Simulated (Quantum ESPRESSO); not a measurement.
# Input and output of a self-consistent single point for Pt3Ti (P1, 4 atoms in the cell) (Quantum ESPRESSO)

Method: PBE, PSlibrary ultrasoft (PBE) pseudopotentials (plane waves; Quantum ESPRESSO).

This input was run:

```fortran
&CONTROL
 calculation = 'scf'
 prefix = 'pwscf'
 outdir = './work'
 pseudo_dir = './'
 tprnfor = .true.
 tstress = .true.
/
&SYSTEM
 ibrav = 0
 nat = 4
 ntyp = 2
 ecutwfc = 60
 ecutrho = 660
 occupations = 'smearing'
 smearing = 'gauss'
 degauss = 0.0073499
/
&ELECTRONS
 conv_thr = 1.0d-9
 mixing_beta = 0.7
/
ATOMIC_SPECIES
Ti    47.8670  Ti.pbe-spn-rrkjus_psl.1.0.0.UPF
Pt   195.0840  Pt.pbe-n-rrkjus_psl.1.0.0.UPF
ATOMIC_POSITIONS {crystal}
Ti   -0.0062980000    0.0137430000    0.0128030000
Pt    0.0102210000    0.4885020000    0.4920370000
Pt    0.4883600000    0.0102460000    0.4928190000
Pt    0.5077170000    0.4875090000    0.0023410000
K_POINTS {automatic}
5 5 5  0 0 0
CELL_PARAMETERS {angstrom}
   3.9200000000     0.0000000000     0.0000000000
   0.0000000000     3.9200000000     0.0000000000
   0.0000000000     0.0000000000     3.9200000000
```

Log, with long lists cut:

```
     file Ti.pbe-spn-rrkjus_psl.1.0.0.UPF: wavefunction(s)  3S 3D renormalized
     file Pt.pbe-n-rrkjus_psl.1.0.0.UPF: wavefunction(s)  6S renormalized
     G-vector sticks info
     --------------------
     sticks:   dense  smooth     PW     G-vecs:    dense   smooth      PW
     Sum        2885    1049    293               116489    25533    3911

     bravais-lattice index     =            0
     lattice parameter (alat)  =       7.4077  a.u.
     unit-cell volume          =     406.4946 (a.u.)^3
     number of atoms/cell      =            4
     number of atomic types    =            2
     number of electrons       =        42.00
     number of Kohn-Sham states=           25
     kinetic-energy cutoff     =      60.0000  Ry
     charge density cutoff     =     660.0000  Ry
     scf convergence threshold =      1.0E-09
     mixing beta               =       0.7000
     number of iterations used =            8  plain     mixing
     Exchange-correlation= PBE
                           (   1   4   3   4   0   0   0)

     crystal axes: (cart. coord. in units of alat)
               a(1) = (   1.000000   0.000000   0.000000 )
               a(2) = (   0.000000   1.000000   0.000000 )
               a(3) = (   0.000000   0.000000   1.000000 )

     reciprocal axes: (cart. coord. in units 2 pi/alat)
               b(1) = (  1.000000  0.000000  0.000000 )
               b(2) = (  0.000000  1.000000  0.000000 )
               b(3) = (  0.000000  0.000000  1.000000 )

     ./Ti.pbe-spn-rrkjus_psl.1.0.0.UPF
     Pseudo is Ultrasoft + core correction, Zval = 12.0
     Using radial grid of 1177 points,  6 beta functions with:
     Q(r) pseudized with 0 coefficients

     ./Pt.pbe-n-rrkjus_psl.1.0.0.UPF
     Pseudo is Ultrasoft + core correction, Zval = 10.0
     Using radial grid of 1277 points,  6 beta functions with:
     Q(r) pseudized with 0 coefficients

     atomic species   valence    mass     pseudopotential
     Ti               12.00    47.86700     Ti( 1.00)
     Pt               10.00   195.08400     Pt( 1.00)

     No symmetry found

   Cartesian axes

     site n.     atom                  positions (alat units)
         1        Ti     tau(   1) = (  -0.0062980   0.0137430   0.0128030  )
         2        Pt     tau(   2) = (   0.0102210   0.4885020   0.4920370  )
         3        Pt     tau(   3) = (   0.4883600   0.0102460   0.4928190  )
         4        Pt     tau(   4) = (   0.5077170   0.4875090   0.0023410  )

     number of k points=    63  Gaussian smearing, width (Ry)=  0.0073
                       cart. coord. in units 2pi/alat
        k(    1) = (   0.0000000   0.0000000   0.0000000), wk =   0.0160000
        k(    2) = (   0.0000000   0.0000000   0.2000000), wk =   0.0320000
        k(    3) = (   0.0000000   0.0000000   0.4000000), wk =   0.0320000
   [... 60 lines left out ...]

     Dense  grid:   116489 G-vectors     FFT dimensions: (  64,  64,  64)

     Smooth grid:    25533 G-vectors     FFT dimensions: (  40,  40,  40)

     Initial potential from superposition of free atoms

     starting charge      41.9981, renormalised to      42.0000

     Self-consistent Calculation

     iteration #  1     ecut=    60.00 Ry     beta= 0.70
     Davidson diagonalization with overlap
     ethr =  1.00E-02,  avg # of iterations =  2.0

     total energy              =    -315.43682941 Ry
     estimated scf accuracy    <       0.83856121 Ry

     iteration #  2     ecut=    60.00 Ry     beta= 0.70
     Davidson diagonalization with overlap
     ethr =  2.00E-03,  avg # of iterations =  7.2

     total energy              =    -315.79728342 Ry
     estimated scf accuracy    <       4.01731762 Ry

     iteration #  3     ecut=    60.00 Ry     beta= 0.70
     Davidson diagonalization with overlap
     ethr =  2.00E-03,  avg # of iterations =  4.1

     total energy              =    -316.15032777 Ry
     estimated scf accuracy    <       0.67741196 Ry

   [... 22 blocks of this kind left out ...]

     iteration # 26     ecut=    60.00 Ry     beta= 0.70
     Davidson diagonalization with overlap
     ethr =  3.88E-12,  avg # of iterations =  8.4

     total energy              =    -316.03968864 Ry
     estimated scf accuracy    <          1.3E-09 Ry

     iteration # 27     ecut=    60.00 Ry     beta= 0.70
     Davidson diagonalization with overlap
     ethr =  3.18E-12,  avg # of iterations =  1.4

     End of self-consistent calculation

          k = 0.0000 0.0000 0.0000 (  3191 PWs)   bands (ev):

   -40.2430 -16.4804 -16.4753 -16.4734   7.8187  10.6115  10.9712  10.9843
    11.2437  11.2819  11.2943  14.3143  14.3396  14.3930  16.1916  16.2093
    17.3538  17.9003  17.9101  17.9277  19.1028  19.1887  19.6002  19.6620
    19.7622

          k = 0.0000 0.0000 0.2000 (  3178 PWs)   bands (ev):

   -40.2425 -16.4854 -16.4801 -16.4750   8.3308  10.9205  11.1424  11.4016
    11.4399  11.5745  11.6238  14.0485  14.4472  14.5243  15.7117  16.1799
    16.3853  16.5205  16.9168  17.3941  17.8968  18.7433  18.8357  19.1025
    19.2076

   [... 61 blocks of this kind left out ...]

     the Fermi energy is    17.9442 ev

!    total energy              =    -316.03968864 Ry
     estimated scf accuracy    <          1.2E-10 Ry
     smearing contrib. (-TS)   =      -0.00055804 Ry
     internal energy E=F+TS    =    -316.03913059 Ry

     The total energy is F=E-TS. E is the sum of the following terms:
     one-electron contribution =      11.97226969 Ry
     hartree contribution      =      35.71336837 Ry
     xc contribution           =     -90.33388396 Ry
     ewald contribution        =    -273.39088470 Ry

     convergence has been achieved in  27 iterations

     Forces acting on atoms (cartesian axes, Ry/au):

     atom    1 type  1   force =     0.00501539   -0.01693688   -0.01434894
     atom    2 type  2   force =    -0.03075262    0.03419032    0.01737802
     atom    3 type  2   force =     0.02656269   -0.05085642    0.01724013
     atom    4 type  2   force =    -0.00082546    0.03360298   -0.02026921

     Total force =     0.089802     Total SCF correction =     0.000006

          total   stress  (Ry/bohr**3)                   (kbar)     P=       88.04
   0.00061104  -0.00008803  -0.00000548           89.89      -12.95       -0.81
  -0.00008803   0.00062527   0.00000082          -12.95       91.98        0.12
  -0.00000548   0.00000082   0.00055917           -0.81        0.12       82.26

   JOB DONE.
```

The run converged in 27 iterations.

The starting cell has typed, rounded lattice constants, without a prior relaxation at this level. Its atoms were displaced at random from the sites of space group no. 221. Spin polarisation is off. With a pressure of about 9 GPa the cell is away from its equilibrium volume at this level. Forces in this geometry exceed 1 eV/Å.

Cost on one core of a shared machine: roughly 3 min.
